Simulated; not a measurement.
A computed series for ZrO2: response to strain

Base system: ZrO$_{2}$ (space group P4_2/nmc, No. 137; a = 3.584 Å, c = 5.179 Å). Axes: x, y, z lie along a, b, c of the conventional cell.

Strains are applied to the cell and any free atomic positions relax; under biaxial strain the out-of-plane vector relaxes too; under stress the whole cell relaxes.

Computed with PBEsol/PAW, no spin-orbit coupling, earlier PAW set.

```tsv
case	volume per atom	band gap	smallest direct gap
base	11.09 Å³	4.00 eV	4.12 eV
biaxial strain −2.33 %, plane normal [001], relaxed out of plane	?	?	4.28 eV
uniaxial stress, 2 GPa tension along z	11.15 Å³	?	4.14 eV
tensor shear ε_xz = −0.76 %	11.09 Å³	4.01 eV	4.13 eV
```

Question: Complete the table.

Answer: 
- biaxial strain −2.33 %, plane normal [001], relaxed out of plane, volume per atom: 10.70 Å³
- biaxial strain −2.33 %, plane normal [001], relaxed out of plane, band gap: 4.15 eV
- uniaxial stress, 2 GPa tension along z, band gap: 4.06 eV

Beyond what the load breaks, stability against distortions was not tested. This is not the structure that ZrO2 has at room temperature and ambient pressure.
